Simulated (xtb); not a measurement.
xtb 6.7.1, GFN1-xTB: W(NtBu)(S)(Br)(OH) (CC(C)(C)[N]=[W]([OH])(=[S])[Br]), 19 atoms. The geometry is a generated start, not checked to be a minimum at this level.

| Property | Result |
|---|---|
| run flags | --grad |
| method | GFN1-xTB |
| --acc | 1 (default) |
| --etemp (K) | 300 (default) |
| basis functions | 74 |
| valence electrons | 56 |

```xyz
19

W     -0.0742     2.0676     1.1671
N     -0.1535     0.8067    -0.0762
C     -0.0845    -0.5620    -0.4342
C      1.3674    -1.0248    -0.2063
C     -1.0302    -1.3085     0.5316
C     -0.5032    -0.8090    -1.8908
H      1.4512    -2.0999    -0.3454
H      2.0300    -0.5227    -0.9085
H      1.6686    -0.7620     0.8111
H     -0.9471    -2.3842     0.4027
H     -0.7649    -1.0390     1.5608
H     -2.0605    -1.0044     0.3432
H     -0.4642    -1.8714    -2.1162
H     -1.5171    -0.4497    -2.0510
H      0.1641    -0.2789    -2.5664
S      0.7523     1.1570     2.9771
Br    -2.4013     2.4197     1.7424
O      0.9464     3.5522     0.7296
H      1.6206     4.1132     0.3293
```

Charge 0 and multiplicity 1 are set for this test and not shown to be the ground state.

One run each on 1 thread. Values of broydamp tried: 0.02, 0.05, 0.1, 0.2, 0.4 (default), 0.6, 0.8, 1.

Problem. Which value of broydamp needs the fewest SCC iterations, and what happens away from it?

Solution. Fewest SCC iterations, within one of each other: 0.2 with 13, 0.4 (default) with 14. The count rises to 24 at 1. All converge to one solution.

| broydamp | SCC iterations | end |
|---|---|---|
| 0.02 | 23 | same solution |
| 0.05 | 19 | same solution |
| 0.1 | 17 | same solution |
| 0.2 | 13 | same solution |
| 0.4 (default) | 14 | same solution |
| 0.6 | 15 | same solution |
| 0.8 | 20 | same solution |
| 1 | 24 | same solution |
